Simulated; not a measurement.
**A computed series for NaF: response to strain**

The parent structure is NaF in the rock salt structure (space group Fm-3m, No. 225).

```
NaF
1.0
    0.00000     2.31454     2.31454
    2.31454     0.00000     2.31454
    2.31454     2.31454     0.00000
Na F
1 1
Direct
  0.00000   0.00000   0.00000
  0.50000   0.50000   0.50000
```

Cartesian axes are those of the cell as printed.

Strains are applied to the cell and any free atomic positions relax.

All numbers come from DFT with PBEsol, PAW potentials and a 420 eV plane-wave cutoff, scalar-relativistic without spin-orbit coupling.

Notes on the quantities. energy relative to the base: free energy F.

```json
[
 {"case": "base", "band gap": "6.20 eV", "energy relative to the base": "0 meV/atom", "volume per atom": "12.40 Å³"},
 {"case": "tensor shear ε_xy = +0.86 %", "band gap": "6.17 eV", "energy relative to the base": "+0.3 meV/atom", "volume per atom": "12.40 Å³"},
 {"case": "tensor shear ε_xy = +1.71 %", "band gap": "6.15 eV", "energy relative to the base": "+1.2 meV/atom", "volume per atom": "12.40 Å³"},
 {"case": "tensor shear ε_xy = +0.29 %", "band gap": "6.19 eV", "energy relative to the base": "0.0 meV/atom", "volume per atom": "12.40 Å³"},
 {"case": "tensor shear ε_xy = +0.57 %", "band gap": "6.18 eV", "energy relative to the base": "+0.1 meV/atom", "volume per atom": "12.40 Å³"},
 {"case": "tensor shear ε_xy = +2.00 %", "band gap": "6.14 eV", "energy relative to the base": "+1.7 meV/atom", "volume per atom": "12.39 Å³"},
 {"case": "tensor shear ε_xy = +1.14 %", "band gap": "6.16 eV", "energy relative to the base": "+0.6 meV/atom", "volume per atom": "12.40 Å³"}
]
```

Stability against distortions was not tested.
